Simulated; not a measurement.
Take MgS in the rock salt structure (space group Fm-3m, No. 225) as the base.

```yaml
crystal:
  lattice:
    - [0.00000, 2.61483, 2.61483]
    - [2.61483, 0.00000, 2.61483]
    - [2.61483, 2.61483, 0.00000]
  atoms:
    - { symbol: S, position: [0.00000, 0.00000, 0.00000] }
    - { symbol: Mg, position: [0.50000, 0.50000, 0.50000] }
```

Cartesian axes are those of the cell as printed.

Calculations: PBE, no spin-orbit coupling.

Before the change:

| Item | Value |
|---|---|
| Band gap | 2.76 eV |

Perturbation: tensor shear ε_xz = −0.87 % (engineering shear γ = -0.0174), atoms relaxed at fixed cell.

Problem. What does the calculation give for the band gap after the change?

Solution. The band gap falls by 0.09 eV to 2.67 eV.

Problem. How does this affect the energy relative to the base?

Solution. The energy grows by 0.9 meV/atom.

Problem. Estimate the effect on the stress.

Solution. The stress (xx, yy, zz, yz, xz, xy; compression positive) comes out as (0.02, -0.01, 0.02, 0.00, 0.94, 0.00) GPa.

The cells carry an imposed strain or load. Semilocal Kohn–Sham gaps tend to fall short of experiment. No phonon test of stability was made.
